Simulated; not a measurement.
Start from TiAl (space group P4/mmm, No. 123; a = 2.824 Å, c = 4.075 Å; relaxed with 0.1 eV smearing). Axes: x, y, z lie along a, b, c of the conventional cell.

(Cell as relaxed with PBE.)

Levels (PAW, earlier PAW set): PBE (420 eV, no spin-orbit coupling); PBEsol (420 eV, no SOC).

Each level relaxes its own structure.

```json
[
 {"base": "volume per atom", "PBE": "16.25 Å³", "PBEsol": "15.78 Å³"},
 {"base": "lattice parameter a", "PBE": "5.336 bohr", "PBEsol": "5.284 bohr"},
 {"base": "band gap", "PBE": "zero", "PBEsol": "zero"}
]
```

The change: compressive biaxial strain of 2.76 % in the plane normal to [001], as in epitaxy on a mismatched substrate; the out-of-plane cell vector and the atoms relax.

```csv
quantity,PBE,PBEsol
mean in-plane stress (compression positive),+5.3 GPa,[?]
out-of-plane strain,+2.71 %,[?]
```

**Question.** Predict the PBEsol column.

**Answer.** 
- mean in-plane stress (compression positive), PBEsol: +5.3 GPa
- out-of-plane strain, PBEsol: +2.83 %

PBE's out-of-plane strain lies 0.126 % below PBEsol's; the two agree on the in-plane stress. Neither level is exact; PBEsol is the comparison here, not a measurement.

Stability against distortions was not tested. The final runs are not spin-polarised.
